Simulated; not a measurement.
Consider a periodic stack without vacuum, rock-salt YP (0 0 1) on germanium (0 0 1) (film strained to the substrate, faces as cut): substrate slab Ge12, film P4Y4, surface cells [[1, 0], [1, 1]] and [[1, 0], [1, 1]], film strained by +1.6 and +1.6 %, faces Ge/Ge and PY/PY as cut (like faces can put a slab off its formula). Its start:

```
YGe3P
1.0
    4.07294     0.00000    -0.00599
    0.00000     4.07294     0.00000
    1.31482     2.03647    28.47315
Ge P Y
12 4 4
Direct
  0.92619   0.95785   0.08430
  0.44200   0.98309   0.03382
  0.43913   0.40697   0.18605
  0.95180   0.43273   0.13454
  0.90485   0.85593   0.28814
  0.42088   0.88137   0.23726
  0.37125   0.30536   0.38927
  0.88705   0.33064   0.33873
  0.83487   0.75506   0.48988
  0.35100   0.78017   0.43966
  0.28143   0.20517   0.58966
  0.79870   0.23007   0.53987
  0.50332   0.61767   0.76466
  0.04356   0.16590   0.66820
  0.46310   0.51690   0.96620
  0.97474   0.06842   0.86315
  0.00283   0.11761   0.76478
  0.54241   0.66706   0.66587
  0.96408   0.02057   0.95885
  0.47422   0.56756   0.86488
```

The start was prepared with a machine-learned potential, and the result is one local minimum, with the in-plane cell held and forces under 0.04 eV/Å; the film can end far from its bulk form.

The numbers are results of PBE (plane waves to 420 eV, PAW), not measurements. Scalar-relativistic, without spin–orbit coupling; the runs are not spin-polarised; PBE gaps are too small against experiment, and bulk germanium has none at this level, which bears on the field in the substrate. Its k-point mesh 8×8×1, Fermi–Dirac width 0.05 eV.

Predict the relaxed interface.

The period comes out as 28.75 Å. The gaps between the outermost planes at the two interfaces comes out as 2.24 and 1.99 Å and the Ge–Y contacts across the interfaces within 1.22 times the sum of covalent radii comes out as 5, mean 3.25 Å. The Ge–P contacts across the interfaces within 1.22 times the sum of covalent radii comes out as 1, mean 2.41 Å and the slope of the mean potential energy in the substrate is +1.2 MV/cm × e.
